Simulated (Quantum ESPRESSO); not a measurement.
Checking a run of Quantum ESPRESSO on Zr6Al16Ru7 (Fm-3m, 29 atoms in the cell). The aim is a self-consistent single point with DFT, PBEsol, plane waves, GBRV 1.5 ultrasoft (PBESOL) pseudopotentials.

This input was run:

```fortran
&control
 calculation = 'scf'
 prefix = 'scf'
 outdir = './work'
 pseudo_dir = './'
 tprnfor = .true.
 tstress = .true.
/
&system
 ibrav = 0
 nat = 29
 ntyp = 3
 ecutwfc = 40
 ecutrho = 320
 occupations = 'smearing'
 smearing = 'mp'
 degauss = 0.1
/
&electrons
 conv_thr = 1e-10
 mixing_beta = 0.4
/
ATOMIC_SPECIES
Zr    91.2240  zr_pbesol_v1.uspp.F.UPF
Al    26.9815  al_pbesol_v1.uspp.F.UPF
Ru   101.0700  ru_pbesol_v1.2.uspp.F.UPF
CELL_PARAMETERS angstrom
   0.00000000     6.14625500     6.14625500
   6.14625500     0.00000000     6.14625500
   6.14625500     6.14625500     0.00000000
ATOMIC_POSITIONS angstrom
Zr    3.60723706    6.14625500    6.14625500
Zr    8.68527294    6.14625500    6.14625500
Zr    6.14625500    3.60723706    6.14625500
Zr    6.14625500    8.68527294    6.14625500
Zr    6.14625500    6.14625500    3.60723706
Zr    6.14625500    6.14625500    8.68527294
Al    4.12364541    4.12364541    4.12364541
Al    8.16886460    8.16886460    8.16886460
Al    8.16886460    4.12364541    4.12364541
Al    4.12364541    8.16886460    8.16886460
Al    8.16886460    8.16886460    4.12364541
Al    4.12364541    4.12364541    8.16886460
Al    4.12364541    8.16886460    4.12364541
Al    8.16886460    4.12364541    8.16886460
Al    1.46895494    1.46895494    1.46895494
Al   10.82355505   10.82355505   10.82355505
Al   10.82355505    7.61520995    7.61520995
Al    1.46895494    4.67730005    4.67730005
Al    4.67730005    4.67730005    1.46895494
Al    7.61520995    7.61520995   10.82355505
Al    7.61520995   10.82355505    7.61520995
Al    4.67730005    1.46895494    4.67730005
Ru    0.00000000    3.07312750    3.07312750
Ru    3.07312750    6.14625500    3.07312750
Ru    6.14625500    3.07312750    3.07312750
Ru    3.07312750    0.00000000    3.07312750
Ru    3.07312750    3.07312750    6.14625500
Ru    3.07312750    3.07312750    0.00000000
Ru    0.00000000    0.00000000    0.00000000
K_POINTS automatic
3 3 3  0 0 0
```

Output (repeated stretches shortened):

```
     Message from routine setup:
     using ibrav=0 with symmetry is DISCOURAGED, use correct ibrav instead
     G-vector sticks info
     --------------------
     sticks:   dense  smooth     PW     G-vecs:    dense   smooth      PW
   [... lines left out ...]
   [... 18 lines left out ...]
        25        Ru     tau(  25) = (   0.7071068   0.3535534   0.3535534  )
        26        Ru     tau(  26) = (   0.3535534   0.0000000   0.3535534  )
        27        Ru     tau(  27) = (   0.3535534   0.3535534   0.7071068  )
        28        Ru     tau(  28) = (   0.3535534   0.3535534   0.0000000  )
        29        Ru     tau(  29) = (   0.0000000   0.0000000   0.0000000  )

     number of k points=     4  Methfessel-Paxton smearing, width (Ry)=  0.1000
                       cart. coord. in units 2pi/alat
        k(    1) = (   0.0000000   0.0000000   0.0000000), wk =   0.0740741
        k(    2) = (   0.2357023   0.2357023  -0.2357023), wk =   0.5925926
        k(    3) = (   0.4714045   0.0000000   0.0000000), wk =   0.4444444
        k(    4) = (  -0.0000000  -0.4714045   0.4714045), wk =   0.8888889

     Dense  grid:   302939 G-vectors     FFT dimensions: (  96,  96,  96)

     Smooth grid:   106907 G-vectors     FFT dimensions: (  72,  72,  72)

     Initial potential from superposition of free atoms

     starting charge     224.9504, renormalised to     232.0000

     negative rho (up, down):  8.828E-01 0.000E+00
     Self-consistent Calculation

     iteration #  1     ecut=    40.00 Ry     beta= 0.40

     negative rho (up, down):  8.788E-01 0.000E+00

     total energy              =   -2059.18292547 Ry
     estimated scf accuracy    <      10.39944664 Ry

     iteration #  2     ecut=    40.00 Ry     beta= 0.40

     negative rho (up, down):  8.791E-01 0.000E+00

     total energy              =   -2057.92609189 Ry
     estimated scf accuracy    <      29.04635454 Ry

     iteration #  3     ecut=    40.00 Ry     beta= 0.40

     negative rho (up, down):  8.791E-01 0.000E+00

     total energy              =   -2062.18247257 Ry
     estimated scf accuracy    <       6.65943319 Ry

   [... 12 blocks of this kind left out ...]

     iteration # 16     ecut=    40.00 Ry     beta= 0.40

     negative rho (up, down):  8.826E-01 0.000E+00

     total energy              =   -2062.48318367 Ry
     estimated scf accuracy    <          6.1E-10 Ry

     iteration # 17     ecut=    40.00 Ry     beta= 0.40

     negative rho (up, down):  8.826E-01 0.000E+00
     End of self-consistent calculation

   [... 15 lines left out ...]

   [... 15 lines left out ...]

     the Fermi energy is    13.1768 ev

!    total energy              =   -2062.48318367 Ry
     estimated scf accuracy    <          7.9E-11 Ry
     smearing contrib. (-TS)   =       0.02829107 Ry
     internal energy E=F+TS    =   -2062.51147474 Ry

     convergence has been achieved in  17 iterations

     negative rho (up, down):  8.826E-01 0.000E+00

     Forces acting on atoms (cartesian axes, Ry/au):

     atom    1 type  1   force =     0.01456181    0.00000000   -0.00000000
     atom    2 type  1   force =    -0.01456181   -0.00000000    0.00000000
     atom    3 type  1   force =     0.00000000    0.01456181    0.00000000
   [... lines left out ...]
     Total force =     0.039093     Total SCF correction =     0.000005
   [... lines left out ...]

     negative rho (up, down):  8.826E-01 0.000E+00
          total   stress  (Ry/bohr**3)                   (kbar)     P=      -22.55
  -0.00015328  -0.00000000  -0.00000000          -22.55       -0.00       -0.00
  -0.00000000  -0.00015328  -0.00000000           -0.00      -22.55       -0.00
  -0.00000000  -0.00000000  -0.00015328           -0.00       -0.00      -22.55

   JOB DONE.
```

### Question
Can these results be used? Check the input.

### Answer
The run is not sound. The fault is a smearing width that is far too large. A width of many tenths of an electronvolt moves electrons far across the Fermi level or the gap, and the free energy and its derivatives carry a large smearing term. To fix it, use a width small against the gap or band features. The run converged in 17 iterations without an error; against the sound input the free energy goes down by 5.1 meV/atom, the pressure goes from -1.97 to -2.25 GPa and the largest force goes from 0.249 to 0.374 eV/Å.

An input that runs soundly differs in these lines (not the only fix; some lines may just follow from the change or write a value another way):
```diff
- degauss = 0.1
+ degauss = 0.0099958
```

With that input, the run converged in 18 iterations: free energy E − TS -28061.3662 eV; Fermi level (on the code's own zero) 13.19 eV; pressure -1.97 GPa; largest force (vector length) 0.249 eV/Å (DFT, PBEsol, plane waves, GBRV 1.5 ultrasoft (PBESOL) pseudopotentials).

On the sound input: the starting cell comes from a database of computed structures (which also holds hypothetical and non-ambient phases and stackings), without a prior relaxation at this level. Spin polarisation is off.
